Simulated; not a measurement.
Electronic density of states of amorphous carbon (C80), density 2.14 g/cm³, on a 2×2×2 Γ-centred mesh with a Gaussian width of 0.1 eV; energies count from the Fermi level. Cell and mesh are small, so fine structure isn't converged. Calculation: PBE-D3(BJ), scalar-relativistic without spin-orbit coupling (plane waves to 420 eV, PAW). Sampling: a 2×2×2 Γ-centred mesh; Fermi-Dirac width 0.05 eV; no spin polarisation. The levels at the Fermi energy are partly filled. A closed spacing in one fast-quenched cell at PBE doesn't show the material to be a metal.

The cell was made by melting and quenching with the CHGNet potential and then relaxed with DFT. The hot cell started wider than the set density and was brought back towards it in steps. It is the lowest in DFT energy of 2 quenches. It is a model cell: composition and starting density were chosen by hand, and all elements were melted together. The geometry includes D3(BJ) dispersion. Its density started from a set value of 2.96 and ended at 2.14 g/cm³. The simulated quench (nominally 250 K/ps over its main leg) is rapid and tends to freeze in more defects than a deposited or slowly cooled glass has. Values belong to this one cell and scatter from quench to quench. The volume was free in the relaxation, at fixed shape. Stress components on the final sampling reach 7.2 GPa. On a 2×2×2 Γ-centred mesh force components of up to 0.35 eV/Å stay, since the relaxation ran on one k-point at (1/4, 1/4, 1/4).

```json
[
 {"E - EF (eV)": "-12.00", "states/(eV atom)": "0.19"},
 {"E - EF (eV)": "-11.90", "states/(eV atom)": "0.20"},
 {"E - EF (eV)": "-11.80", "states/(eV atom)": "0.20"},
 {"E - EF (eV)": "-11.70", "states/(eV atom)": "0.16"},
 {"E - EF (eV)": "-11.60", "states/(eV atom)": "0.14"},
 {"E - EF (eV)": "-11.50", "states/(eV atom)": "0.18"},
 {"E - EF (eV)": "-11.40", "states/(eV atom)": "0.19"},
 {"E - EF (eV)": "-11.30", "states/(eV atom)": "0.17"},
 {"E - EF (eV)": "-11.20", "states/(eV atom)": "0.13"},
 {"E - EF (eV)": "-11.10", "states/(eV atom)": "0.16"},
 {"E - EF (eV)": "-11.00", "states/(eV atom)": "0.20"},
 {"E - EF (eV)": "-10.90", "states/(eV atom)": "0.17"},
 {"E - EF (eV)": "-10.80", "states/(eV atom)": "0.18"},
 {"E - EF (eV)": "-10.70", "states/(eV atom)": "0.16"},
 {"E - EF (eV)": "-10.60", "states/(eV atom)": "0.17"},
 {"E - EF (eV)": "-10.50", "states/(eV atom)": "0.17"},
 {"E - EF (eV)": "-10.40", "states/(eV atom)": "0.16"},
 {"E - EF (eV)": "-10.30", "states/(eV atom)": "0.16"},
 {"E - EF (eV)": "-10.20", "states/(eV atom)": "0.15"},
 {"E - EF (eV)": "-10.10", "states/(eV atom)": "0.19"},
 {"E - EF (eV)": "-10.00", "states/(eV atom)": "0.23"},
 {"E - EF (eV)": "-9.90", "states/(eV atom)": "0.20"},
 {"E - EF (eV)": "-9.80", "states/(eV atom)": "0.19"},
 {"E - EF (eV)": "-9.70", "states/(eV atom)": "0.19"},
 {"E - EF (eV)": "-9.60", "states/(eV atom)": "0.19"},
 {"E - EF (eV)": "-9.50", "states/(eV atom)": "0.20"},
 {"E - EF (eV)": "-9.40", "states/(eV atom)": "0.23"},
 {"E - EF (eV)": "-9.30", "states/(eV atom)": "0.27"},
 {"E - EF (eV)": "-9.20", "states/(eV atom)": "0.24"},
 {"E - EF (eV)": "-9.10", "states/(eV atom)": "0.22"},
 {"E - EF (eV)": "-9.00", "states/(eV atom)": "0.20"},
 {"E - EF (eV)": "-8.90", "states/(eV atom)": "0.19"},
 {"E - EF (eV)": "-8.80", "states/(eV atom)": "0.24"},
 {"E - EF (eV)": "-8.70", "states/(eV atom)": "0.23"},
 {"E - EF (eV)": "-8.60", "states/(eV atom)": "0.23"},
 {"E - EF (eV)": "-8.50", "states/(eV atom)": "0.25"},
 {"E - EF (eV)": "-8.40", "states/(eV atom)": "0.23"},
 {"E - EF (eV)": "-8.30", "states/(eV atom)": "0.23"},
 {"E - EF (eV)": "-8.20", "states/(eV atom)": "0.27"},
 {"E - EF (eV)": "-8.10", "states/(eV atom)": "0.25"},
 {"E - EF (eV)": "-8.00", "states/(eV atom)": "0.27"},
 {"E - EF (eV)": "-7.90", "states/(eV atom)": "0.27"},
 {"E - EF (eV)": "-7.80", "states/(eV atom)": "0.26"},
 {"E - EF (eV)": "-7.70", "states/(eV atom)": "0.28"},
 {"E - EF (eV)": "-7.60", "states/(eV atom)": "0.34"},
 {"E - EF (eV)": "-7.50", "states/(eV atom)": "0.33"},
 {"E - EF (eV)": "-7.40", "states/(eV atom)": "0.28"},
 {"E - EF (eV)": "-7.30", "states/(eV atom)": "0.31"},
 {"E - EF (eV)": "-7.20", "states/(eV atom)": "0.33"},
 {"E - EF (eV)": "-7.10", "states/(eV atom)": "0.34"},
 {"E - EF (eV)": "-7.00", "states/(eV atom)": "0.34"},
 {"E - EF (eV)": "-6.90", "states/(eV atom)": "0.35"},
 {"E - EF (eV)": "-6.80", "states/(eV atom)": "0.34"},
 {"E - EF (eV)": "-6.70", "states/(eV atom)": "0.30"},
 {"E - EF (eV)": "-6.60", "states/(eV atom)": "0.32"},
 {"E - EF (eV)": "-6.50", "states/(eV atom)": "0.35"},
 {"E - EF (eV)": "-6.40", "states/(eV atom)": "0.38"},
 {"E - EF (eV)": "-6.30", "states/(eV atom)": "0.36"},
 {"E - EF (eV)": "-6.20", "states/(eV atom)": "0.35"},
 {"E - EF (eV)": "-6.10", "states/(eV atom)": "0.35"},
 {"E - EF (eV)": "-6.00", "states/(eV atom)": "0.35"},
 {"E - EF (eV)": "-5.90", "states/(eV atom)": "0.36"},
 {"E - EF (eV)": "-5.80", "states/(eV atom)": "0.36"},
 {"E - EF (eV)": "-5.70", "states/(eV atom)": "0.36"},
 {"E - EF (eV)": "-5.60", "states/(eV atom)": "0.37"},
 {"E - EF (eV)": "-5.50", "states/(eV atom)": "0.36"},
 {"E - EF (eV)": "-5.40", "states/(eV atom)": "0.37"},
 {"E - EF (eV)": "-5.30", "states/(eV atom)": "0.35"},
 {"E - EF (eV)": "-5.20", "states/(eV atom)": "0.32"},
 {"E - EF (eV)": "-5.10", "states/(eV atom)": "0.33"},
 {"E - EF (eV)": "-5.00", "states/(eV atom)": "0.33"},
 {"E - EF (eV)": "-4.90", "states/(eV atom)": "0.34"},
 {"E - EF (eV)": "-4.80", "states/(eV atom)": "0.31"},
 {"E - EF (eV)": "-4.70", "states/(eV atom)": "0.29"},
 {"E - EF (eV)": "-4.60", "states/(eV atom)": "0.31"},
 {"E - EF (eV)": "-4.50", "states/(eV atom)": "0.28"},
 {"E - EF (eV)": "-4.40", "states/(eV atom)": "0.30"},
 {"E - EF (eV)": "-4.30", "states/(eV atom)": "0.24"},
 {"E - EF (eV)": "-4.20", "states/(eV atom)": "0.24"},
 {"E - EF (eV)": "-4.10", "states/(eV atom)": "0.26"},
 {"E - EF (eV)": "-4.00", "states/(eV atom)": "0.24"},
 {"E - EF (eV)": "-3.90", "states/(eV atom)": "0.24"},
 {"E - EF (eV)": "-3.80", "states/(eV atom)": "0.25"},
 {"E - EF (eV)": "-3.70", "states/(eV atom)": "0.23"},
 {"E - EF (eV)": "-3.60", "states/(eV atom)": "0.22"},
 {"E - EF (eV)": "-3.50", "states/(eV atom)": "0.24"},
 {"E - EF (eV)": "-3.40", "states/(eV atom)": "0.23"},
 {"E - EF (eV)": "-3.30", "states/(eV atom)": "0.20"},
 {"E - EF (eV)": "-3.20", "states/(eV atom)": "0.21"},
 {"E - EF (eV)": "-3.10", "states/(eV atom)": "0.23"},
 {"E - EF (eV)": "-3.00", "states/(eV atom)": "0.22"},
 {"E - EF (eV)": "-2.90", "states/(eV atom)": "0.20"},
 {"E - EF (eV)": "-2.80", "states/(eV atom)": "0.20"},
 {"E - EF (eV)": "-2.70", "states/(eV atom)": "0.17"},
 {"E - EF (eV)": "-2.60", "states/(eV atom)": "0.21"},
 {"E - EF (eV)": "-2.50", "states/(eV atom)": "0.24"},
 {"E - EF (eV)": "-2.40", "states/(eV atom)": "0.19"},
 {"E - EF (eV)": "-2.30", "states/(eV atom)": "0.20"},
 {"E - EF (eV)": "-2.20", "states/(eV atom)": "0.20"},
 {"E - EF (eV)": "-2.10", "states/(eV atom)": "0.22"},
 {"E - EF (eV)": "-2.00", "states/(eV atom)": "0.23"},
 {"E - EF (eV)": "-1.90", "states/(eV atom)": "0.20"},
 {"E - EF (eV)": "-1.80", "states/(eV atom)": "0.15"},
 {"E - EF (eV)": "-1.70", "states/(eV atom)": "0.20"},
 {"E - EF (eV)": "-1.60", "states/(eV atom)": "0.26"},
 {"E - EF (eV)": "-1.50", "states/(eV atom)": "0.22"},
 {"E - EF (eV)": "-1.40", "states/(eV atom)": "0.14"},
 {"E - EF (eV)": "-1.30", "states/(eV atom)": "0.14"},
 {"E - EF (eV)": "-1.20", "states/(eV atom)": "0.18"},
 {"E - EF (eV)": "-1.10", "states/(eV atom)": "0.18"},
 {"E - EF (eV)": "-1.00", "states/(eV atom)": "0.17"},
 {"E - EF (eV)": "-0.90", "states/(eV atom)": "0.12"},
 {"E - EF (eV)": "-0.80", "states/(eV atom)": "0.11"},
 {"E - EF (eV)": "-0.70", "states/(eV atom)": "0.13"},
 {"E - EF (eV)": "-0.60", "states/(eV atom)": "0.10"},
 {"E - EF (eV)": "-0.50", "states/(eV atom)": "0.14"},
 {"E - EF (eV)": "-0.40", "states/(eV atom)": "0.19"},
 {"E - EF (eV)": "-0.30", "states/(eV atom)": "0.15"},
 {"E - EF (eV)": "-0.20", "states/(eV atom)": "0.15"},
 {"E - EF (eV)": "-0.10", "states/(eV atom)": "0.18"},
 {"E - EF (eV)": "0.00", "states/(eV atom)": "0.12"},
 {"E - EF (eV)": "0.10", "states/(eV atom)": "0.10"},
 {"E - EF (eV)": "0.20", "states/(eV atom)": "0.13"},
 {"E - EF (eV)": "0.30", "states/(eV atom)": "0.10"},
 {"E - EF (eV)": "0.40", "states/(eV atom)": "0.11"},
 {"E - EF (eV)": "0.50", "states/(eV atom)": "0.13"},
 {"E - EF (eV)": "0.60", "states/(eV atom)": "0.12"},
 {"E - EF (eV)": "0.70", "states/(eV atom)": "0.13"},
 {"E - EF (eV)": "0.80", "states/(eV atom)": "0.11"},
 {"E - EF (eV)": "0.90", "states/(eV atom)": "0.13"},
 {"E - EF (eV)": "1.00", "states/(eV atom)": "0.18"},
 {"E - EF (eV)": "1.10", "states/(eV atom)": "0.15"},
 {"E - EF (eV)": "1.20", "states/(eV atom)": "0.13"},
 {"E - EF (eV)": "1.30", "states/(eV atom)": "0.16"},
 {"E - EF (eV)": "1.40", "states/(eV atom)": "0.15"},
 {"E - EF (eV)": "1.50", "states/(eV atom)": "0.12"},
 {"E - EF (eV)": "1.60", "states/(eV atom)": "0.12"},
 {"E - EF (eV)": "1.70", "states/(eV atom)": "0.16"},
 {"E - EF (eV)": "1.80", "states/(eV atom)": "0.17"},
 {"E - EF (eV)": "1.90", "states/(eV atom)": "0.16"},
 {"E - EF (eV)": "2.00", "states/(eV atom)": "0.16"},
 {"E - EF (eV)": "2.10", "states/(eV atom)": "0.18"},
 {"E - EF (eV)": "2.20", "states/(eV atom)": "0.20"},
 {"E - EF (eV)": "2.30", "states/(eV atom)": "0.21"},
 {"E - EF (eV)": "2.40", "states/(eV atom)": "0.18"},
 {"E - EF (eV)": "2.50", "states/(eV atom)": "0.15"},
 {"E - EF (eV)": "2.60", "states/(eV atom)": "0.18"},
 {"E - EF (eV)": "2.70", "states/(eV atom)": "0.19"},
 {"E - EF (eV)": "2.80", "states/(eV atom)": "0.17"},
 {"E - EF (eV)": "2.90", "states/(eV atom)": "0.12"},
 {"E - EF (eV)": "3.00", "states/(eV atom)": "0.13"},
 {"E - EF (eV)": "3.10", "states/(eV atom)": "0.16"},
 {"E - EF (eV)": "3.20", "states/(eV atom)": "0.16"},
 {"E - EF (eV)": "3.30", "states/(eV atom)": "0.17"},
 {"E - EF (eV)": "3.40", "states/(eV atom)": "0.20"},
 {"E - EF (eV)": "3.50", "states/(eV atom)": "0.18"},
 {"E - EF (eV)": "3.60", "states/(eV atom)": "0.20"},
 {"E - EF (eV)": "3.70", "states/(eV atom)": "0.20"},
 {"E - EF (eV)": "3.80", "states/(eV atom)": "0.19"},
 {"E - EF (eV)": "3.90", "states/(eV atom)": "0.21"},
 {"E - EF (eV)": "4.00", "states/(eV atom)": "0.16"},
 {"E - EF (eV)": "4.10", "states/(eV atom)": "0.08"},
 {"E - EF (eV)": "4.20", "states/(eV atom)": "0.07"},
 {"E - EF (eV)": "4.30", "states/(eV atom)": "0.05"},
 {"E - EF (eV)": "4.40", "states/(eV atom)": "0.07"},
 {"E - EF (eV)": "4.50", "states/(eV atom)": "0.14"}
]
```
